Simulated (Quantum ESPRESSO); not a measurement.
Input and output of a dielectric-response calculation for AlGaN2 (P3m1, 4 atoms in the cell) (Quantum ESPRESSO).

Method of the run: LDA (PW92), PseudoDojo standard norm-conserving (LDA) pseudopotentials (plane waves; Quantum ESPRESSO 7.5).

```
AlGaN2
1.0
    3.12955     0.00000     0.00000
   -1.56478     2.71027     0.00000
    0.00000     0.00000     5.07141
Al Ga N
1 1 2
Cartesian
  0.00000   0.00000   5.06765
  1.56478   0.90342   2.52135
  1.56478   0.90342   0.56698
  0.00000   0.00000   3.18565
```

Reference input (self-consistent single point, DFT, LDA (PW92), plane waves, PseudoDojo standard norm-conserving (LDA) pseudopotentials): ecutwfc = 85 Ry; occupations = fixed; potentials = {Al: Al.upf, Ga: Ga.upf, N: N.upf}; K_POINTS = automatic 7 7 3 0 0 0; nbnd = 21; conv_thr = 1e-11 Ry. This run's input differs from it in these lines:

```diff
@@ -31,3 +31,3 @@
 K_POINTS {automatic}
-7 7 3  0 0 0
+8 8 4  0 0 0
```

Step 2 (ph.x):

```fortran
phonons at the zone centre
&INPUTPH
    prefix = 'run',
    outdir = './out',
    tr2_ph = 1.0d-14,
    trans = .false.,
    epsil = .true.,
    zeu = .true.,
/
0.0 0.0 0.0
```

Log, with long lists cut:

Output of step 1:

```
     Self-consistent Calculation

     iteration #  1     ecut=    85.00 Ry     beta= 0.70

     total energy              =    -198.72752577 Ry
     estimated scf accuracy    <       1.13258544 Ry

     iteration #  2     ecut=    85.00 Ry     beta= 0.70

     total energy              =    -199.04483642 Ry
     estimated scf accuracy    <       1.00674989 Ry

     iteration #  3     ecut=    85.00 Ry     beta= 0.70

     total energy              =    -199.23076411 Ry
     estimated scf accuracy    <       0.00764098 Ry

   [... 7 blocks of this kind left out ...]

     iteration # 11     ecut=    85.00 Ry     beta= 0.70

     total energy              =    -199.23459019 Ry
     estimated scf accuracy    <          6.1E-11 Ry

     iteration # 12     ecut=    85.00 Ry     beta= 0.70
     End of self-consistent calculation

     highest occupied, lowest unoccupied level (ev):     8.8892   11.9245

!    total energy              =    -199.23459019 Ry
     estimated scf accuracy    <          9.4E-12 Ry

     convergence has been achieved in  12 iterations

     Forces acting on atoms (cartesian axes, Ry/au):

     atom    1 type  1   force =     0.00000000    0.00000000    0.00108817
     atom    2 type  2   force =     0.00000000    0.00000000    0.00031317
     atom    3 type  3   force =     0.00000000    0.00000000    0.00433032
     atom    4 type  3   force =     0.00000000    0.00000000   -0.00573166

     Total force =     0.007272     Total SCF correction =     0.000006

          total   stress  (Ry/bohr**3)                   (kbar)     P=      -28.27
  -0.00019830   0.00000000   0.00000000          -29.17        0.00        0.00
   0.00000000  -0.00019830   0.00000000            0.00      -29.17        0.00
   0.00000000   0.00000000  -0.00017995            0.00        0.00      -26.47

   JOB DONE.
```

Output of step 2:

```
     Reading xml data from directory:

     ./out/run.save/

     G-vector sticks info
     --------------------
     sticks:   dense  smooth     PW     G-vecs:    dense   smooth      PW
     Sum         823     823    241                30699    30699    4843

     Reading collected, re-writing distributed wavefunctions in ./out/

     Number and degeneracy of irreps per q-point
       N         xq(1)         xq(2)         xq(3)   N irreps
       1   0.000000000   0.000000000   0.000000000       8
        1   1   1   1   2   2   2   2

     Calculation of q =    0.0000000   0.0000000   0.0000000

     phonons at the zone centre

     bravais-lattice index     =            4
     lattice parameter (alat)  =       5.9140  a.u.
     unit-cell volume          =     290.2822 (a.u.)^3
     number of atoms/cell      =            4
     number of atomic types    =            3
     kinetic-energy cut-off    =      85.0000  Ry
     charge density cut-off    =     340.0000  Ry
     convergence threshold     =      1.0E-14
     beta                      =       0.7000
     number of iterations used =            4
     Exchange-correlation= PW
   [... lines left out ...]

     ./N.upf
     Pseudo is Norm-conserving + core correction, Zval =  5.0
     Using radial grid of 1058 points,  4 beta functions with:

     Mode symmetry, C_3v (3m)   point group:

     Electric field:
     Dielectric constant
     Born effective charges as d Force / d E

     Atomic displacements:
     There are    8 irreducible representations

     Representation     1      1 modes -  To be done

     Representation     2      1 modes -  To be done

     Representation     3      1 modes -  To be done

     Representation     4      1 modes -  To be done

     Representation     5      2 modes -  To be done

     Representation     6      2 modes -  To be done

     Representation     7      2 modes -  To be done

     Representation     8      2 modes -  To be done
     Electric Fields Calculation

      iter #   1   av.it.:   9.0
      thresh= 1.000E-02 alpha_mix =  0.700 |ddv_scf|^2 =  1.602E-07

      iter #   2   av.it.:  16.1
      thresh= 4.002E-05 alpha_mix =  0.700 |ddv_scf|^2 =  2.021E-07

   [... 6 blocks of this kind left out ...]

      iter #   9   av.it.:  14.2
      thresh= 1.069E-08 alpha_mix =  0.700 |ddv_scf|^2 =  9.329E-16

     End of electric fields calculation
          Dielectric constant in cartesian axis

          (       5.014993617       0.000000000       0.000000000 )
          (       0.000000000       5.014993617       0.000000000 )
          (       0.000000000       0.000000000       5.158110729 )

          Effective charges (d Force / dE) in cartesian axis without acoustic sum rule applied (asr)

           atom    1  Al    Mean Z*:        2.60655
      Ex  (        2.49575        0.00000        0.00000 )
      Ey  (        0.00000        2.49575        0.00000 )
      Ez  (        0.00000        0.00000        2.82814 )
           atom    2  Ga    Mean Z*:        2.59570
      Ex  (        2.61339        0.00000        0.00000 )
      Ey  (        0.00000        2.61339        0.00000 )
      Ez  (        0.00000        0.00000        2.56033 )
           atom    3  N     Mean Z*:       -2.54291
      Ex  (       -2.44586        0.00000        0.00000 )
      Ey  (        0.00000       -2.44586        0.00000 )
      Ez  (        0.00000       -0.00000       -2.73702 )
           atom    4  N     Mean Z*:       -2.66484
      Ex  (       -2.67180        0.00000        0.00000 )
      Ey  (        0.00000       -2.67180        0.00000 )
      Ez  (        0.00000       -0.00000       -2.65093 )

   [... lines left out ...]
      E*x (        2.49788       -0.00000        0.00000 )
      E*y (        0.00000        2.49788       -0.00000 )
      E*z (        0.00000        0.00000        2.82801 )
           atom    2  Ga    Mean Z*:        2.59708
      E*x (        2.61552        0.00000        0.00000 )
      E*y (        0.00000        2.61552        0.00000 )
      E*z (        0.00000        0.00000        2.56020 )
           atom    3  N     Mean Z*:       -2.54153
      E*x (       -2.44373       -0.00000        0.00000 )
      E*y (        0.00000       -2.44373       -0.00000 )
      E*z (        0.00000       -0.00000       -2.73715 )
           atom    4  N     Mean Z*:       -2.66347
      E*x (       -2.66967       -0.00000        0.00000 )
      E*y (        0.00000       -2.66967       -0.00000 )
      E*z (        0.00000       -0.00000       -2.65106 )
   JOB DONE.
```

The run converged in 12 iterations. 

Summary of the result:
```
Item                                                                                                                   Value
----------------------------------------------------------------------------------------  ----------------------------------
Free energy E − TS                                                                                             -2710.7247 eV
Top of the valence band (on the code's own zero)                                                                     8.89 eV
Gap on the k-point mesh                                                                                              3.04 eV
Pressure                                                                                                           -2.83 GPa
Largest force (vector length)                                                                                     0.147 eV/Å
ε∞ at this k-point mesh, which may be far from converged in small-gap cells (xx, yy, zz)                    5.01, 5.01, 5.16
Born charges at this mesh (mean of the diagonal, e)                                       Al 2.61, Ga 2.60, N -2.54, N -2.66
```

The starting cell comes from a database of computed structures (which also holds hypothetical and non-ambient phases and stackings), without a prior relaxation at this level. Its lattice was rescaled by up to half a per cent.
